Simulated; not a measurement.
Here is the system:

```yaml
crystal:
  lattice:
    - [1.57661, 1.09919, 6.02657]
    - [-1.57661, 1.09919, 6.02657]
    - [0.00000, -1.63158, 5.94055]
  atoms:
    - { symbol: Mo, position: [0.99999, 0.99999, 0.00005] }
    - { symbol: S, position: [0.73722, 0.73722, 0.78615] }
    - { symbol: S, position: [0.59608, 0.59608, 0.54710] }
```

No spin polarisation.

Calculations: PBE-D3(BJ), spin-orbit coupling left out, earlier PAW set. Settings: 12×12×12 k-points, 0.05 eV Fermi–Dirac smearing.

Q: Estimate the stress (xx, yy, zz, yz, xz, xy; compression positive).

A: (-0.16, 0.48, 0.78, -1.89, 0.00, 0.00) GPa.

Q: What band gap does the calculation give?

A: 0.74 eV.

Q: What electron mass does the calculation give?

A: 0.63 mₑ along x, 0.79 mₑ along y, 0.51 mₑ along z (off the special points).

The cells carry an imposed strain or load. Effective masses come from finite differences of ±0.01 Å⁻¹. Whether these cells are dynamically stable was not tested. The cell was made from MoS2 in the 3R-MoS2 type structure (space group R3m, No. 160; layered, stacked along the Cartesian z axis) by this change: tensor shear ε_yz = +3.15 %.
